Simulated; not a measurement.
The reference is CdS in the wurtzite structure (space group P6_3mc, No. 186; a = 4.196 Å, c = 6.830 Å). Axes: x lies along a and z along c of the hexagonal cell.

Modification: tensor shear ε_xz = +1.67 % (engineering shear γ = 0.0334), atoms relaxed at fixed cell.

Computed with an electronic-structure code, PBE, PAW, cutoff 420 eV, no spin-orbit coupling.

### Question
Give the band edges at the high-symmetry points of the new zone, measured from its valence-band maximum.

### Answer
```
point  valence edge (eV)  conduction edge (eV)
-----  -----------------  --------------------
Γ                   0.00                  1.07
Y                  -0.72                  3.57
M                  -1.22                  3.41
A                  -0.39                  2.72
L₂                 -1.18                  3.34
V₂                 -0.73                  3.57
```

The gap is 1.07 eV, direct at Γ.

The cells carry an imposed strain or load. Stability against distortions was not tested. k-point labels follow each cell's own Brillouin zone.
